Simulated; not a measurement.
# Response to strain in RuSi

Take RuSi (space group P2_13, No. 198; a = 4.736 Å) as the base. Axes: x, y, z lie along the cube axes.

Strains are applied to the cell and any free atomic positions relax; under biaxial strain the out-of-plane vector relaxes too; under stress the whole cell relaxes.

Level of theory: PBE, no SOC.

Notes on the quantities. energy relative to the base: free energy F; pressure: mean of the normal stresses, compression positive.

| change | energy relative to the base | pressure | volume per atom | space group |
|---|---|---|---|---|
| base | 0 meV/atom | 0.00 GPa | 13.28 Å³ | P2_13 (No. 198) |
| biaxial strain +0.90 %, plane normal [001], relaxed out of plane | +1.8 meV/atom | … | … | P2_12_12_1 (No. 19) |
| isotropic strain +1.22 % | +11 meV/atom | -6.76 GPa | 13.77 Å³ | P2_13 (No. 198) |
| isotropic strain +1.27 % | +12 meV/atom | … | 13.79 Å³ | P2_13 (No. 198) |
| uniaxial strain ε_xx = +0.50 % | +0.3 meV/atom | -1.02 GPa | 13.34 Å³ | P2_12_12_1 (No. 19) |
| uniaxial stress, 1 GPa tension along z | +0.2 meV/atom | – | 13.30 Å³ | P2_12_12_1 (No. 19) |
| tensor shear ε_xy = −2.78 % | +17 meV/atom | … | 13.27 Å³ | P2_1 (No. 4) |

Q: Complete the table.

A: 
- biaxial strain +0.90 %, plane normal [001], relaxed out of plane, pressure: -1.58 GPa
- biaxial strain +0.90 %, plane normal [001], relaxed out of plane, volume per atom: 13.39 Å³
- isotropic strain +1.27 %, pressure: -7.05 GPa
- tensor shear ε_xy = −2.78 %, pressure: 0.36 GPa

Stability under load was not tested beyond the relaxation.
